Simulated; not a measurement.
# Planar faults of W

In-plane lattice held at the perfect crystal's; energies per fault against the perfect crystal. Tungsten is bcc in nature; the close-packed hosts here, 3C (fcc) and 2H (hcp), are hypothetical, and a negative energy means that the fault lowers the energy of such an unstable host.

Computed with PBE (plane waves to 420 eV, PAW). No spin–orbit coupling.

```tsv
fault	layers in the cell	energy (mJ/m²)	excess height (Å)
extrinsic fault in 3C	10	290	+0.25
E fault in 2H	11	-255	-0.08
I1 fault in 2H	12	-85	-0.03
I2 fault in 2H	14	-180	-0.06
intrinsic fault in 3C	8	240	+0.17
twin boundary in 3C	12	?	?
```

Q: Complete the blanks.

A: 
- twin boundary in 3C, energy (mJ/m²): 160
- twin boundary in 3C, excess height (Å): +0.14
